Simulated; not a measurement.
Response to strain in IrO2

Start from IrO2 in the rutile structure (space group P4_2/mnm, No. 136; a = 4.5293 Å, c = 3.1799 Å). Axes: x, y, z lie along a, b, c of the conventional cell.

Strains are applied to the cell and any free atomic positions relax; under biaxial strain the out-of-plane vector relaxes too.

Levels (PAW, earlier PAW set): PBE (420 eV, no spin-orbit coupling); r2SCAN (500 eV, no spin-orbit coupling).

The base cell above is that of PBE; each level relaxes its own structures.

Notes on the quantities. pressure: mean of the normal stresses, compression positive.

| case | pressure, PBE | pressure, r2SCAN |
|---|---|---|
| biaxial strain +0.27 %, plane normal [001], relaxed out of plane | -0.8 GPa | ? |
| biaxial strain +1.27 %, plane normal [001], relaxed out of plane | -3.5 GPa | ? |
| biaxial strain +1.60 %, plane normal [001], relaxed out of plane | -4.3 GPa | -4.8 GPa |
| isotropic strain −0.58 % | 5.0 GPa | 5.5 GPa |
| isotropic strain +1.02 % | -7.8 GPa | -8.6 GPa |
| strain tensor (xx, yy, zz, yz, xz, xy) = (−0.10, +0.26, −0.50, +0.96, +0.78, −0.92) % | 1.4 GPa | ? |
| strain tensor (xx, yy, zz, yz, xz, xy) = (+0.57, −0.59, −1.46, −0.62, −0.98, +0.79) % | 5.1 GPa | ? |
| strain tensor (xx, yy, zz, yz, xz, xy) = (−0.25, +0.69, +0.63, −0.38, −1.22, +0.92) % | -2.9 GPa | -3.3 GPa |

**Question.** Some entries are withheld; estimate them.

**Answer.** 
- biaxial strain +0.27 %, plane normal [001], relaxed out of plane, pressure, r2SCAN: -0.9 GPa
- biaxial strain +1.27 %, plane normal [001], relaxed out of plane, pressure, r2SCAN: -3.9 GPa
- strain tensor (xx, yy, zz, yz, xz, xy) = (−0.10, +0.26, −0.50, +0.96, +0.78, −0.92) %, pressure, r2SCAN: 1.5 GPa
- strain tensor (xx, yy, zz, yz, xz, xy) = (+0.57, −0.59, −1.46, −0.62, −0.98, +0.79) %, pressure, r2SCAN: 5.7 GPa

The two levels differ by at most about 0.9 GPa. They put the cases in the same order.

Without a gap, meshes like the base's 10×10×15 leave anisotropic stresses uncertain by several tenths of a GPa, and small strain energies with them. Stability against distortions was not tested. No Hubbard U is applied, and correlation can decide whether such a compound is a metal. The final runs are not spin-polarised.
